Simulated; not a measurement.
The parent structure is ZrS2 in the CdI2 type structure (space group P-3m1, No. 164; layered, stacked along the Cartesian z axis).

```yaml
crystal:
  lattice:
    - [3.57808, 0.00000, 0.00000]
    - [-1.78904, 3.09871, 0.00000]
    - [0.00000, 0.00000, 5.54013]
  atoms:
    - { symbol: Zr, position: [0.00000, 0.00000, 0.00000] }
    - { symbol: S, position: [0.33333, 0.66667, 0.26473] }
    - { symbol: S, position: [0.66667, 0.33333, 0.73527] }
```

Cartesian axes are those of the cell as printed.

The values are results of plane-wave PAW DFT at the PBEsol-D3(BJ) level (unnamed code 420 eV), no spin-orbit coupling, not measurements.

For the base:

- Hole mass = 0.17 mₑ along c, 2.1 mₑ across (at Γ)

The change: the cell is compressed by 1.00 % along z with no lateral relaxation; the atoms relax in the strained cell.

Problem. What does the calculation give for the hole mass, largest internal atomic displacement, energy relative to the base and stress after the change?

Solution. The hole mass goes from 0.17 mₑ along c, 2.1 mₑ across (at Γ) to 0.17 mₑ along z, 1.6 mₑ across (at Γ); the largest internal atomic displacement comes out as 0.011 Å; the energy increases by 0.5 meV/atom; the stress (xx, yy, zz, yz, xz, xy; compression positive) amounts to (0.15, 0.15, 0.78, 0.00, 0.00, 0.00) GPa.

The levels and masses belong to the bands next to the band gap. Effective masses come from finite differences of ±0.01 Å⁻¹. No phonon test of stability was made.
